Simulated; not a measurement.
Σ33 (118) [1-10] symmetric tilt, annealed from start 2, in Al (fcc)

Prepared with Mendelev's EAM (Al_mm.eam.fs) (LAMMPS): 40 ps at 600 K, cooling over 40 ps and minimisation with the cell free along the normal, at the potential's lattice parameter; then scaled to the PBE one. Geometry as solved with PBE, support functions at accuracy medium on the grid of 420 eV in the unnamed code.

```xyz
612
Lattice="23.22 0.00 0.00 0.00 17.15 0.00 0.00 0.00 26.15" Properties=species:S:1:pos:R:3 pbc="T T T"
Al    10.45     1.69     0.78
Al     7.60     1.69    26.58
Al     2.69     1.69     1.92
Al     0.52     0.26     0.87
Al    20.44     0.26    26.76
Al    17.80    15.97    26.61
Al    14.30    15.97     1.34
Al    12.13     0.26     2.39
Al     8.83     0.26     2.65
Al     6.20     1.69     2.81
Al     3.95     0.26     3.83
Al     0.94     0.26     3.96
Al    22.06     1.69     2.48
Al    19.21     1.69     2.83
Al    16.48     0.26     2.75
Al    13.92     1.69     4.02
Al    10.89     1.68     4.43
Al     8.13     1.69     4.96
Al     5.46     1.69     5.62
Al     2.60     1.69     5.91
Al    21.17     0.26     4.64
Al    18.32     0.26     5.04
Al    15.64     0.26     5.60
Al    12.73     0.26     6.18
Al     9.95     0.26     6.71
Al     7.19     0.26     7.28
Al     4.32     0.26     7.81
Al     1.53     0.26     8.17
Al    23.03     1.69     6.28
Al    20.14     1.69     6.82
Al    17.34     1.69     7.34
Al    14.54     1.69     7.87
Al    11.74     1.69     8.46
Al     8.94     1.69     9.00
Al     6.14     1.69     9.52
Al     3.25     1.69    10.05
Al     0.46     1.69    10.42
Al    21.96     0.26     8.53
Al    19.09     0.26     9.05
Al    16.33     0.26     9.63
Al    13.54     0.26    10.16
Al    10.64     0.26    10.74
Al     7.95     0.26    11.30
Al     5.10     0.26    11.69
Al     2.12     0.26    12.38
Al    20.82     1.69    10.72
Al    18.15     1.68    11.37
Al    15.39     1.69    11.90
Al    12.35     1.69    12.32
Al     9.79    14.55    13.59
Al     7.07     1.68    13.51
Al     4.22     1.68    13.86
Al    22.33     0.26    12.51
Al    20.08    15.97    13.53
Al    17.44     0.26    13.68
Al    10.45     4.54     0.78
Al     7.60     4.54    26.58
Al     2.69     4.54     1.92
Al     0.52     3.11     0.87
Al    20.44     3.11    26.76
Al    17.80     1.68    26.61
Al    14.30     1.68     1.34
Al    12.13     3.11     2.39
Al     8.83     3.11     2.65
Al     6.19     4.54     2.81
Al     3.95     3.11     3.83
Al     0.94     3.11     3.96
Al    22.06     4.54     2.48
Al    19.21     4.54     2.83
Al    16.48     3.11     2.75
Al    13.92     4.54     4.02
Al    10.89     4.54     4.43
Al     8.13     4.54     4.96
Al     5.46     4.54     5.62
Al     2.60     4.54     5.91
Al    21.17     3.11     4.64
Al    18.32     3.11     5.04
Al    15.64     3.11     5.60
Al    12.74     3.11     6.18
Al     9.95     3.11     6.71
Al     7.19     3.11     7.28
Al     4.32     3.11     7.81
Al     1.53     3.11     8.17
Al    23.03     4.54     6.28
Al    20.14     4.54     6.82
Al    17.34     4.54     7.34
Al    14.54     4.54     7.87
Al    11.74     4.54     8.46
Al     8.94     4.54     9.00
Al     6.14     4.54     9.52
Al     3.25     4.54    10.05
Al     0.46     4.54    10.42
Al    21.96     3.11     8.52
Al    19.09     3.11     9.05
Al    16.33     3.11     9.63
Al    13.54     3.11    10.16
Al    10.64     3.11    10.74
Al     7.95     3.11    11.30
Al     5.10     3.11    11.69
Al     2.12     3.11    12.38
Al    20.82     4.54    10.72
Al    18.15     4.54    11.37
Al    15.39     4.54    11.90
Al    12.35     4.54    12.32
Al     9.79     0.26    13.58
Al     7.07     4.54    13.51
Al     4.22     4.54    13.86
Al    22.33     3.11    12.51
Al    20.08     1.69    13.53
Al    17.44     3.11    13.68
Al    10.45     7.40     0.78
Al     7.60     7.40    26.58
Al     2.69     7.40     1.92
Al     0.52     5.97     0.87
Al    20.44     5.97    26.76
Al    17.80     4.54    26.61
Al    14.30     4.54     1.34
Al    12.13     5.97     2.39
Al     8.83     5.97     2.65
Al     6.19     7.40     2.81
Al     3.95     5.97     3.83
Al     0.94     5.97     3.96
Al    22.06     7.40     2.48
Al    19.21     7.40     2.83
Al    16.48     5.97     2.75
Al    13.93     7.40     4.02
Al    10.89     7.40     4.43
Al     8.13     7.40     4.96
Al     5.46     7.40     5.62
Al     2.60     7.40     5.91
Al    21.17     5.97     4.64
Al    18.32     5.97     5.04
Al    15.64     5.97     5.60
Al    12.74     5.97     6.18
Al     9.95     5.97     6.71
Al     7.19     5.97     7.28
Al     4.32     5.97     7.81
Al     1.53     5.97     8.17
Al    23.03     7.40     6.28
Al    20.14     7.40     6.82
Al    17.34     7.40     7.34
Al    14.54     7.40     7.87
Al    11.74     7.40     8.46
Al     8.94     7.40     9.00
Al     6.14     7.40     9.52
Al     3.25     7.40    10.05
Al     0.46     7.40    10.42
Al    21.96     5.97     8.53
Al    19.09     5.97     9.05
Al    16.33     5.97     9.63
Al    13.54     5.97    10.16
Al    10.64     5.97    10.74
Al     7.95     5.97    11.30
Al     5.10     5.97    11.69
Al     2.12     5.97    12.38
Al    20.82     7.40    10.72
Al    18.15     7.40    11.37
Al    15.39     7.40    11.90
Al    12.35     7.40    12.32
Al     9.79     3.12    13.59
Al     7.07     7.40    13.51
Al     4.22     7.40    13.86
Al    22.33     5.97    12.51
Al    20.08     4.54    13.53
Al    17.45     5.97    13.68
Al    10.45    10.26     0.78
Al     7.60    10.26    26.58
Al     2.69    10.26     1.92
Al     0.52     8.83     0.87
Al    20.44     8.83    26.76
Al    17.80     7.40    26.61
Al    14.30     7.40     1.34
Al    12.13     8.83     2.39
Al     8.83     8.83     2.65
Al     6.19    10.26     2.81
Al     3.95     8.83     3.83
Al     0.94     8.83     3.96
Al    22.06    10.26     2.48
Al    19.21    10.26     2.83
Al    16.48     8.83     2.75
Al    13.93    10.26     4.02
Al    10.89    10.26     4.43
Al     8.13    10.26     4.96
Al     5.46    10.26     5.62
Al     2.60    10.26     5.91
Al    21.17     8.83     4.64
Al    18.32     8.83     5.04
Al    15.64     8.83     5.60
Al    12.74     8.83     6.18
Al     9.95     8.83     6.70
Al     7.19     8.83     7.28
Al     4.32     8.83     7.81
Al     1.53     8.83     8.17
Al    23.03    10.26     6.28
Al    20.14    10.26     6.82
Al    17.34    10.26     7.34
Al    14.54    10.26     7.87
Al    11.74    10.26     8.46
Al     8.94    10.26     9.00
Al     6.14    10.26     9.52
Al     3.25    10.26    10.05
Al     0.46    10.26    10.42
Al    21.96     8.83     8.53
Al    19.09     8.83     9.05
Al    16.33     8.83     9.63
Al    13.54     8.83    10.15
Al    10.64     8.83    10.74
Al     7.95     8.83    11.30
Al     5.10     8.83    11.69
Al     2.12     8.83    12.38
Al    20.82    10.26    10.72
Al    18.15    10.26    11.37
Al    15.39    10.26    11.90
Al    12.35    10.26    12.32
Al     9.79     5.97    13.58
Al     7.07    10.26    13.51
Al     4.22    10.26    13.86
Al    22.33     8.83    12.51
Al    20.08     7.40    13.53
Al    17.44     8.83    13.68
Al    10.45    13.12     0.78
Al     7.60    13.12    26.58
Al     2.69    13.12     1.92
Al     0.52    11.69     0.87
Al    20.44    11.69    26.76
Al    17.80    10.26    26.61
Al    14.30    10.26     1.34
Al    12.13    11.69     2.39
Al     8.83    11.69     2.65
Al     6.20    13.12     2.81
Al     3.95    11.69     3.83
Al     0.94    11.69     3.96
Al    22.06    13.12     2.48
Al    19.21    13.12     2.83
Al    16.48    11.69     2.75
Al    13.92    13.12     4.02
Al    10.89    13.12     4.43
Al     8.13    13.12     4.96
Al     5.46    13.12     5.62
Al     2.60    13.12     5.91
Al    21.18    11.69     4.64
Al    18.32    11.69     5.04
Al    15.64    11.69     5.60
Al    12.74    11.69     6.18
Al     9.95    11.69     6.71
Al     7.19    11.69     7.28
Al     4.32    11.69     7.81
Al     1.53    11.69     8.17
Al    23.03    13.12     6.28
Al    20.14    13.12     6.82
Al    17.34    13.12     7.34
Al    14.54    13.12     7.87
Al    11.74    13.12     8.46
Al     8.94    13.12     9.00
Al     6.14    13.12     9.52
Al     3.25    13.12    10.05
Al     0.46    13.12    10.42
Al    21.96    11.69     8.52
Al    19.09    11.69     9.05
Al    16.33    11.69     9.63
Al    13.54    11.69    10.16
Al    10.64    11.69    10.74
Al     7.95    11.69    11.30
Al     5.10    11.69    11.69
Al     2.12    11.69    12.38
Al    20.82    13.12    10.72
Al    18.15    13.12    11.37
Al    15.39    13.12    11.90
Al    12.35    13.12    12.32
Al     9.79     8.83    13.59
Al     7.07    13.12    13.51
Al     4.22    13.12    13.86
Al    22.33    11.69    12.51
Al    20.08    10.26    13.53
Al    17.44    11.69    13.68
Al    10.45    15.97     0.78
Al     7.60    15.97    26.58
Al     2.69    15.97     1.92
Al     0.52    14.54     0.87
Al    20.44    14.55    26.76
Al    17.80    13.12    26.61
Al    14.30    13.12     1.34
Al    12.13    14.54     2.39
Al     8.83    14.55     2.65
Al     6.20    15.97     2.81
Al     3.95    14.55     3.83
Al     0.94    14.55     3.96
Al    22.06    15.97     2.48
Al    19.21    15.97     2.83
Al    16.48    14.54     2.75
Al    13.92    15.97     4.02
Al    10.89    15.97     4.43
Al     8.13    15.97     4.96
Al     5.46    15.97     5.62
Al     2.60    15.97     5.91
Al    21.17    14.55     4.64
Al    18.32    14.54     5.04
Al    15.64    14.55     5.60
Al    12.74    14.55     6.18
Al     9.95    14.54     6.71
Al     7.19    14.55     7.28
Al     4.32    14.55     7.81
Al     1.53    14.55     8.17
Al    23.03    15.97     6.28
Al    20.14    15.97     6.82
Al    17.34    15.97     7.34
Al    14.54    15.97     7.87
Al    11.74    15.97     8.46
Al     8.94    15.97     9.00
Al     6.14    15.97     9.52
Al     3.25    15.97    10.05
Al     0.46    15.97    10.42
Al    21.96    14.55     8.53
Al    19.09    14.55     9.05
Al    16.33    14.55     9.63
Al    13.54    14.54    10.16
Al    10.64    14.54    10.74
Al     7.95    14.54    11.30
Al     5.10    14.54    11.69
Al     2.12    14.55    12.38
Al    20.82    15.97    10.72
Al    18.15    15.97    11.37
Al    15.39    15.97    11.90
Al    12.35    15.97    12.32
Al     9.79    11.69    13.58
Al     7.07    15.97    13.51
Al     4.22    15.97    13.86
Al    22.33    14.55    12.51
Al    20.08    13.12    13.53
Al    17.44    14.54    13.68
Al     4.88     3.11    26.66
Al     2.32     1.69    25.39
Al    15.56     0.26    25.58
Al    12.54     0.26    25.45
Al     9.57     0.26    24.77
Al     6.72     0.26    24.37
Al     4.03     0.26    23.81
Al     1.13     0.26    23.23
Al    22.50     1.68    24.98
Al    19.73     1.68    24.45
Al    17.07     1.68    23.79
Al    14.21     1.69    23.50
Al    11.43     1.69    23.13
Al     8.53     1.68    22.59
Al     5.73     1.68    22.07
Al     2.93     1.69    21.54
Al    21.56     0.26    22.71
Al    18.79     0.26    22.13
Al    15.93     0.26    21.60
Al    13.14     0.26    21.24
Al    10.35     0.26    20.89
Al     7.49     0.26    20.36
Al     4.72     0.26    19.78
Al     1.93     0.26    19.26
Al     0.13     1.69    20.95
Al    20.55     1.69    20.41
Al    17.75     1.69    19.89
Al    14.85     1.68    19.36
Al    12.07     1.68    18.99
Al     9.21     1.68    18.69
Al     6.54     4.54    18.04
Al     3.78     1.69    17.51
Al     0.74     1.68    17.10
Al    22.25     0.26    18.67
Al    19.56     0.26    18.11
Al    16.71     0.26    17.72
Al    13.73     0.26    17.03
Al    10.72     0.26    16.90
Al     8.47    15.97    15.88
Al     5.84     0.26    15.73
Al     2.54     0.26    15.47
Al    21.40     0.26    15.83
Al    18.68     1.69    15.91
Al    15.83     1.69    15.56
Al    14.15     3.11    13.94
Al    11.98     1.68    15.00
Al     0.37     1.69    14.42
Al     4.88     5.97    26.66
Al     2.32     4.54    25.39
Al    15.56     3.11    25.58
Al    12.55     3.11    25.45
Al     9.57     3.11    24.77
Al     6.72     3.11    24.37
Al     4.03     3.11    23.81
Al     1.13     3.11    23.23
Al    22.50     4.54    24.98
Al    19.73     4.54    24.45
Al    17.06     4.54    23.79
Al    14.21     4.54    23.50
Al    11.43     4.54    23.13
Al     8.53     4.54    22.59
Al     5.73     4.54    22.07
Al     2.93     4.54    21.54
Al    21.56     3.11    22.71
Al    18.79     3.11    22.13
Al    15.93     3.11    21.60
Al    13.14     3.11    21.24
Al    10.35     3.11    20.89
Al     7.49     3.11    20.36
Al     4.72     3.11    19.78
Al     1.93     3.11    19.26
Al     0.13     4.54    20.95
Al    20.55     4.54    20.41
Al    17.75     4.54    19.89
Al    14.85     4.54    19.36
Al    12.07     4.54    18.99
Al     9.21     4.54    18.69
Al     6.54     7.40    18.04
Al     3.78     4.54    17.51
Al     0.74     4.54    17.10
Al    22.25     3.11    18.67
Al    19.56     3.11    18.11
Al    16.71     3.11    17.72
Al    13.73     3.11    17.03
Al    10.72     3.11    16.90
Al     8.48     1.69    15.88
Al     5.84     3.11    15.73
Al     2.54     3.11    15.47
Al    21.40     3.12    15.83
Al    18.68     4.54    15.91
Al    15.83     4.54    15.55
Al    14.15     5.97    13.94
Al    11.98     4.54    15.00
Al     0.37     4.54    14.42
Al     4.88     8.83    26.66
Al     2.32     7.40    25.39
Al    15.56     5.97    25.58
Al    12.54     5.97    25.45
Al     9.57     5.97    24.77
Al     6.72     5.97    24.37
Al     4.03     5.97    23.81
Al     1.13     5.97    23.23
Al    22.50     7.40    24.98
Al    19.73     7.40    24.45
Al    17.07     7.40    23.79
Al    14.21     7.40    23.50
Al    11.43     7.40    23.13
Al     8.53     7.40    22.59
Al     5.73     7.40    22.07
Al     2.93     7.40    21.54
Al    21.56     5.97    22.71
Al    18.79     5.97    22.13
Al    15.93     5.97    21.60
Al    13.14     5.97    21.24
Al    10.35     5.97    20.89
Al     7.49     5.97    20.36
Al     4.72     5.97    19.78
Al     1.93     5.97    19.26
Al     0.13     7.40    20.95
Al    20.55     7.40    20.41
Al    17.75     7.40    19.89
Al    14.85     7.40    19.36
Al    12.07     7.40    18.99
Al     9.21     7.40    18.69
Al     6.54    10.26    18.04
Al     3.78     7.40    17.51
Al     0.74     7.40    17.10
Al    22.25     5.97    18.67
Al    19.56     5.97    18.11
Al    16.71     5.97    17.72
Al    13.73     5.97    17.03
Al    10.72     5.97    16.90
Al     8.47     4.54    15.88
Al     5.84     5.97    15.73
Al     2.54     5.97    15.47
Al    21.40     5.97    15.83
Al    18.68     7.40    15.91
Al    15.83     7.40    15.56
Al    14.15     8.83    13.94
Al    11.98     7.40    15.00
Al     0.37     7.40    14.42
Al     4.88    11.69    26.66
Al     2.32    10.26    25.39
Al    15.56     8.83    25.58
Al    12.54     8.83    25.45
Al     9.57     8.83    24.77
Al     6.72     8.83    24.37
Al     4.03     8.83    23.81
Al     1.13     8.83    23.23
Al    22.50    10.26    24.98
Al    19.73    10.26    24.45
Al    17.07    10.26    23.79
Al    14.21    10.26    23.50
Al    11.43    10.26    23.13
Al     8.53    10.26    22.59
Al     5.73    10.26    22.07
Al     2.93    10.26    21.54
Al    21.56     8.83    22.71
Al    18.79     8.83    22.13
Al    15.93     8.83    21.60
Al    13.14     8.83    21.24
Al    10.35     8.83    20.89
Al     7.49     8.83    20.36
Al     4.72     8.83    19.78
Al     1.93     8.83    19.26
Al     0.13    10.26    20.95
Al    20.55    10.26    20.41
Al    17.75    10.26    19.89
Al    14.85    10.26    19.36
Al    12.07    10.26    18.99
Al     9.21    10.26    18.69
Al     6.54    13.12    18.04
Al     3.78    10.26    17.51
Al     0.74    10.26    17.10
Al    22.25     8.83    18.67
Al    19.56     8.83    18.11
Al    16.71     8.83    17.72
Al    13.73     8.83    17.03
Al    10.72     8.83    16.90
Al     8.48     7.40    15.88
Al     5.84     8.83    15.73
Al     2.54     8.83    15.47
Al    21.40     8.83    15.83
Al    18.67    10.26    15.91
Al    15.83    10.26    15.56
Al    14.15    11.69    13.94
Al    11.98    10.26    15.00
Al     0.37    10.26    14.42
Al     4.88    14.54    26.66
Al     2.32    13.12    25.39
Al    15.56    11.69    25.58
Al    12.54    11.69    25.45
Al     9.57    11.69    24.77
Al     6.72    11.69    24.37
Al     4.03    11.69    23.81
Al     1.13    11.69    23.23
Al    22.50    13.12    24.98
Al    19.73    13.12    24.45
Al    17.07    13.12    23.79
Al    14.21    13.12    23.50
Al    11.43    13.12    23.13
Al     8.53    13.12    22.59
Al     5.73    13.12    22.07
Al     2.93    13.12    21.54
Al    21.56    11.69    22.71
Al    18.79    11.69    22.13
Al    15.93    11.69    21.60
Al    13.14    11.69    21.24
Al    10.35    11.69    20.89
Al     7.49    11.69    20.36
Al     4.72    11.69    19.78
Al     1.93    11.69    19.26
Al     0.13    13.12    20.95
Al    20.55    13.12    20.41
Al    17.75    13.12    19.89
Al    14.85    13.12    19.36
Al    12.07    13.12    18.99
Al     9.21    13.12    18.69
Al     6.54    15.97    18.04
Al     3.78    13.12    17.51
Al     0.74    13.12    17.10
Al    22.25    11.69    18.67
Al    19.56    11.69    18.11
Al    16.71    11.69    17.72
Al    13.73    11.69    17.03
Al    10.72    11.69    16.90
Al     8.48    10.26    15.88
Al     5.84    11.69    15.73
Al     2.54    11.69    15.47
Al    21.40    11.69    15.83
Al    18.67    13.12    15.91
Al    15.83    13.12    15.56
Al    14.15    14.54    13.94
Al    11.98    13.12    15.00
Al     0.37    13.12    14.42
Al     4.88     0.26    26.66
Al     2.32    15.97    25.39
Al    15.56    14.54    25.58
Al    12.54    14.55    25.45
Al     9.57    14.54    24.77
Al     6.72    14.55    24.37
Al     4.03    14.54    23.81
Al     1.13    14.55    23.23
Al    22.50    15.97    24.98
Al    19.73    15.97    24.45
Al    17.07    15.97    23.79
Al    14.21    15.97    23.50
Al    11.43    15.97    23.13
Al     8.53    15.97    22.59
Al     5.73    15.97    22.07
Al     2.93    15.97    21.54
Al    21.56    14.54    22.71
Al    18.79    14.54    22.13
Al    15.93    14.54    21.60
Al    13.14    14.54    21.24
Al    10.35    14.54    20.89
Al     7.49    14.54    20.36
Al     4.72    14.55    19.78
Al     1.93    14.55    19.26
Al     0.13    15.97    20.95
Al    20.55    15.97    20.41
Al    17.75    15.97    19.89
Al    14.85    15.97    19.36
Al    12.07    15.97    18.99
Al     9.21    15.97    18.69
Al     6.54     1.69    18.04
Al     3.78    15.97    17.51
Al     0.74    15.97    17.10
Al    22.25    14.55    18.67
Al    19.56    14.54    18.11
Al    16.71    14.54    17.72
Al    13.73    14.54    17.03
Al    10.72    14.54    16.90
Al     8.48    13.12    15.88
Al     5.84    14.54    15.73
Al     2.54    14.54    15.47
Al    21.40    14.55    15.83
Al    18.67    15.97    15.91
Al    15.83    15.97    15.56
Al    14.15     0.26    13.94
Al    11.98    15.97    15.00
Al     0.37    15.97    14.42
```
